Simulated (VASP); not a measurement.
**SnO2: energy against strain**

SnO2 (rutile, P4_2/mnm, 12.142 Å³/atom and stress up to 0.21 GPa in the relaxed cell, c along z) under a strain ε along c (axis z), the other axes held. r2SCAN in VASP (plane waves, PAW), 600 eV, 8×8×10 Γ-centred mesh, Gaussian smearing 0.05 eV; ions are relaxed, or left where forces stay under 0.02 eV/Å, within the symmetry of each cell.

Here s stands for strain and y for E less E0.

| strain (%) | E less E0 (meV/atom) |
|---|---|
| -2.50 | 11.36 |
| -0.50 | 0.51 |
| 0.00 | 0.00 |
| 0.50 | 0.31 |
| 2.50 | 9.34 |
| 3.00 | ? |

Taking a parabola for y over the 5 complete rows: Least squares gives y = -0.003 - 0.3962·s + 1.65642·s². Residuals (row less fit): 0.020, -0.099, 0.003, 0.097, -0.019; standard error 0.100 (degrees of freedom: 2). Twice the quadratic coefficient over the volume, 2 × 1.65642 meV × 10⁴ × 0.1602 / 12.142 Å³, is the elastic constant C33 = 437 ± 4 GPa (± standard error of the fit, which holds the terms cut off).

What does the fit predict for y at s = 3.00, and how far is the calculated value from it?

y = -0.003 - 0.3962 × 3.0 + 1.65642 × 3.0² = 13.716 meV/atom. The calculation gives 13.40 meV/atom, 0.316 meV/atom below the prediction (2.4 % of the range of y in the table). The row lies outside the fitted rows, so this is an extrapolation. From the scatter of the fitted rows alone, a prediction at this place has a standard error of 0.168 meV/atom, so the miss is 1.9 times that.

A polynomial of degree 3 through the 6 other runs of the series gives 13.39 there, so most of the miss is curvature that the fit leaves out. Rows are the converged runs of the series near zero and its far end, less any whose ions stayed unrelaxed beside relaxed ones; series whose fitted rows scatter by over a few per cent of the range, as at a crossing or softening among them, aren't shown in this form. Most that stay on the fit to the last digits aren't either.
